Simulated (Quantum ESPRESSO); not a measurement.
Output of a Quantum ESPRESSO run (abridged):

```
     file Ni.pbe-n-kjpaw_psl.1.0.0.UPF: wavefunction(s)  4S 3D renormalized
     file Mo.pbe-spn-kjpaw_psl.1.0.0.UPF: wavefunction(s)  4S 4D renormalized

     Message from routine setup:
     using ibrav=0 with symmetry is DISCOURAGED, use correct ibrav instead
     G-vector sticks info
     --------------------
     sticks:   dense  smooth     PW     G-vecs:    dense   smooth      PW
     Sum        1475     851    273               125589    54231   10035

     bravais-lattice index     =            0
     lattice parameter (alat)  =       8.5478  a.u.
     unit-cell volume          =     984.3484 (a.u.)^3
     number of atoms/cell      =           14
     number of atomic types    =            3
     number of electrons       =       122.00
     number of Kohn-Sham states=           73
     kinetic-energy cutoff     =      55.0000  Ry
     charge density cutoff     =     385.0000  Ry
     scf convergence threshold =      1.0E-10
     mixing beta               =       0.7000
     number of iterations used =            8  plain     mixing
     Exchange-correlation= PBESOL
                           (   1   4  10   8   0   0   0)

     crystal axes: (cart. coord. in units of alat)
               a(1) = (   0.352356  -0.935866   0.000000 )
               a(2) = (   0.352356   0.935866   0.000000 )
               a(3) = (   0.000000   0.000000   2.389758 )

     reciprocal axes: (cart. coord. in units 2 pi/alat)
               b(1) = (  1.419020 -0.534264  0.000000 )
               b(2) = (  1.419020  0.534264 -0.000000 )
               b(3) = ( -0.000000  0.000000  0.418452 )

     ./Ni.pbe-n-kjpaw_psl.1.0.0.UPF
     Pseudo is Projector augmented-wave + core cor, Zval = 10.0
     Shape of augmentation charge: PSQ
     Using radial grid of 1195 points,  6 beta functions with:
     Q(r) pseudized with 0 coefficients

     ./B.pbe-n-kjpaw_psl.1.0.0.UPF
   [... lines left out ...]
         7        B      tau(   7) = (   0.3523560   0.5450110   0.5974396  )
         8        B      tau(   8) = (   0.3523560  -0.5450110   1.7923187  )
         9        Mo     tau(   9) = (   0.3523560  -0.5377486   0.9342043  )
        10        Mo     tau(  10) = (   0.3523560   0.5377486   1.4555540  )
        11        Mo     tau(  11) = (   0.3523560   0.5377486   2.1290835  )
        12        Mo     tau(  12) = (   0.3523560  -0.5377486   0.2606748  )
        13        Mo     tau(  13) = (   0.3523560  -0.0039494   0.5974396  )
        14        Mo     tau(  14) = (   0.3523560   0.0039494   1.7923187  )

     number of k points=    25  Marzari-Vanderbilt smearing, width (Ry)=  0.0073
                       cart. coord. in units 2pi/alat
        k(    1) = (   0.1576688   0.0000000   0.1046131), wk =   0.0493827
        k(    2) = (   0.3153377   0.0593627   0.1046131), wk =   0.0987654
        k(    3) = (   0.4730065   0.1187254   0.1046131), wk =   0.0987654
   [... 22 lines left out ...]

     Dense  grid:   125589 G-vectors     FFT dimensions: (  54,  54, 128)

     Smooth grid:    54231 G-vectors     FFT dimensions: (  45,  45, 100)

     Initial potential from superposition of free atoms

     starting charge     121.9927, renormalised to     122.0000
     Self-consistent Calculation

     iteration #  1     ecut=    55.00 Ry     beta= 0.70
     Davidson diagonalization with overlap
     ethr =  1.00E-02,  avg # of iterations =  2.0

     total energy              =   -2591.00403295 Ry
     estimated scf accuracy    <       1.52515729 Ry

     iteration #  2     ecut=    55.00 Ry     beta= 0.70
     Davidson diagonalization with overlap
     ethr =  1.25E-03,  avg # of iterations =  7.2

     total energy              =   -2585.58270811 Ry
     estimated scf accuracy    <      92.76537676 Ry

     iteration #  3     ecut=    55.00 Ry     beta= 0.70
     Davidson diagonalization with overlap
     ethr =  1.25E-03,  avg # of iterations =  5.0

     total energy              =   -2591.52406221 Ry
     estimated scf accuracy    <       4.38652591 Ry

   [... 14 blocks of this kind left out ...]

     iteration # 18     ecut=    55.00 Ry     beta= 0.70
     Davidson diagonalization with overlap
     ethr =  1.39E-12,  avg # of iterations =  4.5

     total energy              =   -2591.91058709 Ry
     estimated scf accuracy    <          8.5E-10 Ry

     iteration # 19     ecut=    55.00 Ry     beta= 0.70
     Davidson diagonalization with overlap
     ethr =  6.93E-13,  avg # of iterations =  2.0
     End of self-consistent calculation

          k = 0.1577 0.0000 0.1046 (  6741 PWs)   bands (ev):

   -42.2366 -42.2289 -42.1030 -42.0846 -42.0521 -42.0414 -16.6636 -16.6553
   -16.4971 -16.4864 -16.4305 -16.3307 -16.3144 -16.3058 -16.2863 -16.2641
   -16.1811 -16.1767 -16.1230 -16.0918 -16.0421 -15.9935 -15.9569 -15.9184
     7.2052   7.6963   9.0060  10.0571  11.0772  11.7663  12.9652  13.3592
    13.8548  14.0543  14.1821  14.2275  14.5025  14.5606  14.8482  14.8581
    15.1901  15.2376  15.5253  15.5895  15.7003  15.8085  15.9290  16.0469
    16.2380  16.4265  16.6299  16.6378  16.8160  16.9023  17.3261  17.4769
    17.9009  18.1941  18.3791  18.7303  18.7966  19.4586  19.8557  20.3351
    20.3568  20.5634  20.5917  20.6694  20.8173  20.8574  21.2394  21.8789
    22.5025

          k = 0.3153 0.0594 0.1046 (  6768 PWs)   bands (ev):

   -42.2223 -42.2168 -42.0941 -42.0817 -42.0531 -42.0463 -16.6539 -16.6377
   -16.5217 -16.4768 -16.4697 -16.4216 -16.3671 -16.3208 -16.2853 -16.2627
   -16.2569 -16.2035 -16.1656 -16.1162 -16.0303 -15.9800 -15.9656 -15.9419
     7.6837   8.0724   9.3034  10.1317  11.1277  11.9124  12.9558  13.1465
    13.6762  13.8896  14.2015  14.4108  14.5876  14.6292  14.7972  14.9439
    15.0312  15.1058  15.3744  15.4981  15.5504  15.7189  15.8170  16.0100
    16.2938  16.4184  16.5956  16.7849  16.9392  17.0091  17.2634  17.3812
    17.5403  17.6967  18.1670  18.6682  18.8007  19.4231  19.8179  20.1580
    20.3019  20.5273  20.6984  20.7430  20.9973  21.1492  21.9760  22.4217
    22.6771

   [... 23 blocks of this kind left out ...]

     the Fermi energy is    19.1147 ev

!    total energy              =   -2591.91058709 Ry
     estimated scf accuracy    <          5.2E-11 Ry
     smearing contrib. (-TS)   =      -0.00026762 Ry
     internal energy E=F+TS    =   -2591.91031947 Ry

     The total energy is F=E-TS. E is the sum of the following terms:
     one-electron contribution =    -107.22393279 Ry
     hartree contribution      =     158.36640689 Ry
     xc contribution           =    -216.39603908 Ry
     ewald contribution        =    -891.30826975 Ry
   [... lines left out ...]
     atom    2 type  1   force =     0.00000000    0.00000000    0.00000000
     atom    3 type  2   force =     0.00000000    0.00295518    0.00639244
     atom    4 type  2   force =    -0.00000000   -0.00295518   -0.00639244
     atom    5 type  2   force =     0.00000000   -0.00295518    0.00639244
     atom    6 type  2   force =     0.00000000    0.00295518   -0.00639244
     atom    7 type  2   force =    -0.00000000    0.00175475   -0.00000000
     atom    8 type  2   force =    -0.00000000   -0.00175475   -0.00000000
     atom    9 type  3   force =     0.00000000    0.00038098    0.00450414
     atom   10 type  3   force =     0.00000000   -0.00038098   -0.00450414
     atom   11 type  3   force =     0.00000000   -0.00038098    0.00450414
     atom   12 type  3   force =     0.00000000    0.00038098   -0.00450414
     atom   13 type  3   force =     0.00000000   -0.00061975   -0.00000000
     atom   14 type  3   force =     0.00000000    0.00061975    0.00000000

     Total force =     0.016942     Total SCF correction =     0.000019

          total   stress  (Ry/bohr**3)                   (kbar)     P=      -90.05
  -0.00055279   0.00000000   0.00000000          -81.32        0.00        0.00
   0.00000000  -0.00063816   0.00000000            0.00      -93.88        0.00
   0.00000000   0.00000000  -0.00064551            0.00        0.00      -94.96

   JOB DONE.
```

Q: Write an input that gives this output.

A: Other spellings and defaults could give the same log, and not every line can be read from it. The input that was run (DFT, PBEsol, plane waves, PSlibrary PAW (PBE) pseudopotentials):

```fortran
&control
  calculation = 'scf'
  prefix = 'Ni(BMo)3'
  outdir = './tmp'
  pseudo_dir = './'
  tprnfor = .true.
  tstress = .true.
/
&system
  ibrav = 0
  nat = 14
  ntyp = 3
  ecutwfc = 55
  ecutrho = 385
  occupations = 'smearing'
  smearing = 'cold'
  degauss = 0.0073499
  input_dft = 'pbesol'
/
&electrons
  conv_thr = 1.0d-10
/
ATOMIC_SPECIES
Ni    58.6934  Ni.pbe-n-kjpaw_psl.1.0.0.UPF
B     10.8100  B.pbe-n-kjpaw_psl.1.0.0.UPF
Mo    95.9500  Mo.pbe-spn-kjpaw_psl.1.0.0.UPF
CELL_PARAMETERS angstrom
   1.593820000    -4.233225000     0.000000000
   1.593820000     4.233225000     0.000000000
   0.000000000     0.000000000    10.809650000
ATOMIC_POSITIONS crystal
Ni    0.500000000    0.500000000    0.500000000
Ni    0.500000000    0.500000000    0.000000000
B     0.089450000    0.910550000    0.394610000
B     0.910550000    0.089450000    0.605390000
B     0.910550000    0.089450000    0.894610000
B     0.089450000    0.910550000    0.105390000
B     0.208820000    0.791180000    0.250000000
B     0.791180000    0.208820000    0.750000000
Mo    0.787300000    0.212700000    0.390920000
Mo    0.212700000    0.787300000    0.609080000
Mo    0.212700000    0.787300000    0.890920000
Mo    0.787300000    0.212700000    0.109080000
Mo    0.502110000    0.497890000    0.250000000
Mo    0.497890000    0.502110000    0.750000000
K_POINTS automatic
9 9 2  1 1 1
```

The starting cell comes from a database of computed structures (which also holds hypothetical and non-ambient phases and stackings), without a prior relaxation at this level. Spin polarisation is off. With a pressure of about -9 GPa the cell is away from its equilibrium volume at this level.
